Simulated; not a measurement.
```
CELL_PARAMETERS angstrom
      5.84348    -0.00046    -0.00086
      0.00063     9.78151    -0.12220
      0.00065    -0.06485     5.35387
ATOMIC_POSITIONS crystal
  Sn 0.58979 0.37500 0.29467
  Sn 0.56901 0.87501 0.29467
  Sn 0.91596 0.37500 0.79467
  Ce 0.94177 0.87500 0.79467
  Sn 0.41820 0.13070 0.78252
  Sn 0.41821 0.61930 0.80683
  Sn 0.08673 0.13235 0.28292
  Sn 0.08674 0.61764 0.30641
  O  0.86055 0.48575 0.12611
  O  0.84625 0.99568 0.13936
  O  0.64616 0.48958 0.62817
  O  0.63209 0.99046 0.61641
  O  0.15086 0.02542 0.59925
  O  0.14402 0.50805 0.63012
  O  0.34244 0.00696 0.09847
  O  0.36438 0.50615 0.13291
  O  0.36438 0.24384 0.45642
  O  0.34247 0.74303 0.49086
  O  0.14401 0.24196 0.95921
  O  0.15088 0.72457 0.99008
  O  0.64615 0.26043 0.96116
  O  0.63210 0.75955 0.97295
  O  0.86054 0.26424 0.46322
  O  0.84629 0.75433 0.44996
```

Methods: PBE (plane waves to 420 eV, PAW); HSE06 (plane waves to 420 eV, PAW). Geometries and values that name no level are of the first. Scalar-relativistic, without spin–orbit coupling; the runs are not spin-polarised; cerium has no Hubbard term. Its k-point mesh 4×2×4, Fermi–Dirac width 0.01 eV. HSE06 ran on meshes of its own (3×2×3); its edges and gaps are taken over the mesh and over extra points off it, mostly where PBE has its edges.

Problem. Give the composition and order of this alloy cell, and its volume, bond lengths and gap.

Solution. A 24-atom cell of (Ce,Sn)O2 started in the polar orthorhombic (Pca2_1) structure, site fractions Ce 0.125, Sn 0.875, short-range order -0.14 among the nearest mixed sites of the first mixed sublattice (0 is random, a negative value favours unlike neighbours), space group P2 at the end.
The volume per atom comes out as 12.75 Å³. The O–Sn bonds (within 1.22 times the sum of covalent radii) is 2.104 Å on average, from 2.043 to 2.181 (42) and the Ce–O bonds (within 1.22 times the sum of covalent radii) is 2.474 Å on average, from 2.197 to 3.113 (8). The check of the structure type is not passed: over a tenth of the atoms count other neighbours than the ideal type within 1.2 times their shortest bond (scaled by covalent radii), so no mixing enthalpy is given and the PBE gap over the mesh and listed points off it is 1.45 eV. The HSE06 gap (3×2×3 mesh) comes out as 2.99 eV.
